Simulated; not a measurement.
Worked example: self-consistent single point of Pb (P-3m1, 2 atoms in the cell) in the unnamed code.

Method: PBEsol, default PAW files made with PBE (plane waves; the unnamed code).

```
Pb
1.0
    3.45423     0.00000     0.00000
   -1.72712     2.99145     0.00000
    0.00000     0.00000     5.96740
Pb
2
Direct
  0.33333   0.66667   0.25838
  0.66667   0.33333   0.75000
```

Reference input (self-consistent single point, DFT, PBEsol, plane waves, default PAW files made with PBE): basis.ecutwfc = 420 eV; kpoints.mp_grid.grid = 11 11 6; hamiltonian.xc = pbesol; hamiltonian.pseudopotentials = {kind: paw} (the program's default PAW files); scf.occupations.method = gaussian; scf.occupations.width = 0.1 eV. This run's input differs from it in these lines:

Unnamed-code input:
```diff
@@ -12,3 +12,3 @@
 kpoints:
-  mp_grid: { grid: [11, 11, 6] }
+  mp_grid: { grid: [18, 18, 10] }
 hamiltonian:
@@ -17,3 +17,3 @@
 scf:
-  occupations: { method: gaussian, width: 0.1 }
+  occupations: { method: methfessel_paxton, width: 0.05 }
 output:
```

Log, with long lists cut:

```
SCF iter   1: F=—  HF=-23509.849530 eV  |F-HF|=—  |Δ(HF+E_count)|=         —  Δρ=1.88e-3  dr2=2.22e-3  ethr=1.77e-3  ⟨swp⟩=6.3  Hψ=28306  notcnv=0
all-band conjugate gradients solve this SCF's bands
preconditioner: auto → Kerker (q_TF=auto, 2.392 Å⁻¹)
SCF iter   2: F=—  HF=-23509.847107 eV  |F-HF|=—  |Δ(HF+E_count)|=   2.42e-3  S|Δr|=    0.00e0  Δρ=1.16e-3  dr2=9.30e-4  ethr=7.92e-6  ⟨swp⟩=2.8  Hψ=13382  notcnv=0  defer=3
   [... lines left out ...]
SCF iter   5: F=—  HF=-23509.846756 eV  |F-HF|=—  |Δ(HF+E_count)|=   6.79e-6  S|Δr|=    0.00e0  Δρ=6.60e-5  dr2=3.80e-6  ethr=7.42e-8  ⟨swp⟩=2.0  Hψ=10455  notcnv=0  defer=3
SCF iter   6: F=—  HF=-23509.846755 eV  |F-HF|=—  |Δ(HF+E_count)|=   1.29e-6  S|Δr|=    0.00e0  Δρ=1.62e-5  dr2=2.28e-7  ethr=1.36e-8  ⟨swp⟩=2.6  Hψ=10465  notcnv=0  defer=3
SCF iter   7: F=-23509.846754 eV  HF=-23509.846754 eV  |F-HF|=3.87e-9  |Δ(HF+E_count)|=   8.36e-8  S|Δr|=    0.00e0  Δρ=1.78e-6  dr2=5.56e-9  ethr=3.57e-10  ⟨swp⟩=6.5  Hψ=27174  notcnv=0
SCF 1 converged in 7 iterations: F = -23509.846754 eV  dr2 = 5.56e-9
Stability not checked (fill_not_monotonic)
Free energy (F): -23509.846754 eV
Internal energy: -23509.846588 eV  (E = F + TS)
E sigma→0 (E₀):  -23509.846713 eV
Entropy (-TS):   -0.000166 eV (-0.083 meV/atom)
Fermi energy:    10.512140 eV
--- Forces (eV/Å), atoms counted from 1 ---
  atom   1  Pb     0.00000000     0.00000000    -0.06188573
  atom   2  Pb     0.00000000    -0.00000000     0.06188573
--- Stress (GPa, compression-positive) ---
       -0.736898      -0.000000       0.000000
       -0.000000      -0.736898       0.000000
        0.000000       0.000000      -2.600408
  P = ⅓ Tr σ = -1.3581 GPa (-13.581 kbar)
  The stress holds the Pulay correction. Without it, at fixed plane waves, as pw.x and ABINIT print it: P = -1.3773 GPa
```

The run converged in 7 iterations. Against the reference run the free energy goes up by 2.0 meV/atom, the pressure goes from -1.42 to -1.36 GPa, the zz stress (positive for compression) goes from -3.45 to -2.60 GPa and the largest force goes from 0.073 to 0.062 eV/Å.

The starting cell comes from a database of computed structures (which also holds hypothetical and non-ambient phases and stackings), without a prior relaxation at this level. Its lattice was rescaled by up to half a per cent. It is hcp lead, not the fcc phase that is stable at ambient conditions, with one atom moved a little off its site on purpose, which lowers the symmetry to P-3m1. The unnamed code's pressure includes its estimate of the finite-basis (Pulay) stress.
